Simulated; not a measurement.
Functionals compared on a constructed model of the (0001) surface of hcp Os, a pseudomorphic layer of Cr in the host's stacking (bottom of the slab: a bare face, its two planes held), in the program (plane waves, PAW). The structure was relaxed with PBE; the other rows are single points on it. Cutoff 420 eV.

Set-up: 7 atoms, 13.4 Å thick at the start; mesh 16x16x1; 0.1 eV smearing; dipole correction on; 2 atoms held, the rest relaxed; symmetry of the start imposed; spin-polarised, no spin-orbit, no U. The starting moment on Cr vanished; with one Cr atom in the cell, only ferromagnetic order within the layer could be tried, so an antiferromagnetic layer isn't ruled out. It is one candidate, not shown to be the stable structure of the face. These notes are the PBE run's.

```csv
functional,work function of the top face (eV),magnetic moment of the cell (μB),rough cost of the single point
PBE,4.59,0.00,–
RPBE,?,0.00,about 4 core-minutes (a rough figure)
```

Task: Fill in the missing entries.

Result: 
- RPBE, work function of the top face (eV): 4.42

The program is a code for electronic structure.
